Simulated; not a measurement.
CO on the 1x1 (10-10) surface of wurtzite GaN (cut with top plane Ga + N), one in a 2x1 cell, energies for each (33.7 Å²). Energies are against CO(g), without zero-point or thermal terms; each row is named by its start (#2, #3: further inequivalent places of a kind).

Computed with PBE with D3(BJ) dispersion (plane waves to 420 eV, PAW).

Slab: 34 atoms, 9.3 Å thick at the start under the adsorbate (thin: gaps and levels are the slab's own); k 3x4x1, smearing 0.01 eV, dipole-corrected; 16 atoms held, the rest relaxed; each run with such symmetry as its start has; no spin, no spin-orbit, no U.

A negative adsorption energy means that the adsorbate is more stable on the surface than in its reference. Heights count from the host atoms within 0.3 Å of the top one.

| starting site | E_ads (eV) | height (Å) | nearest host atom (Å) | bonded to | change of the vacuum step (eV) | lateral drift (Å) |
|---|---|---|---|---|---|---|
| top N | -0.94 | 1.12 | N 1.44 | Ga + N | 1.48 | 1.0 |
| top Ga | -0.94 | 1.12 | N 1.44 | Ga + N | 1.48 | 2.5 |
| top Ga #2 | -0.27 | 2.45 | N 3.24 | none within bonding distance | -0.12 | 1.0 |
| hollow Ga-Ga-N-N | -0.94 | 1.12 | N 1.44 | Ga + N | 1.48 | 2.4 |
| hollow beside Ga | -0.94 | 1.12 | N 1.44 | Ga + N | 1.49 | 0.9 |
